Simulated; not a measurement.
The reference is ZnSiP2 in the chalcopyrite structure (space group I-42d, No. 122; a = 5.3531 Å, c = 10.4452 Å). Axes: x, y, z lie along a, b, c of the conventional cell.

Level of theory: PBEsol/PAW, without spin-orbit coupling.

For the base:

```
Property                              Result
---------------------  ---------------------
Valence-band top at Γ  0.00, -0.12, -0.12 eV
Band gap                             1.16 eV
Gap character                    direct at Γ
```

Modification: a pure shear with ε_xz = ε_zx = 0.0080; the atoms relax in the strained cell.

Problem. How does this affect the valence-band top at Γ, energy relative to the base, band gap, gap character and stress?

Solution. The valence-band top at Γ (three highest levels, from the VBM) changes from 0.00, -0.12, -0.12 eV to 0.00, -0.16, -0.19 eV; the energy rises by 1.1 meV/atom; the band gap decreases by 0.03 eV (1.16 eV → 1.13 eV); the gap character remains direct at Γ; the stress (xx, yy, zz, yz, xz, xy; compression positive) is (0.01, 0.00, 0.01, 0.00, -1.15, 0.00) GPa.

Semilocal Kohn–Sham gaps tend to fall short of experiment. Stability against distortions was not tested. Labels are those of the standard path for the cell's own space group.
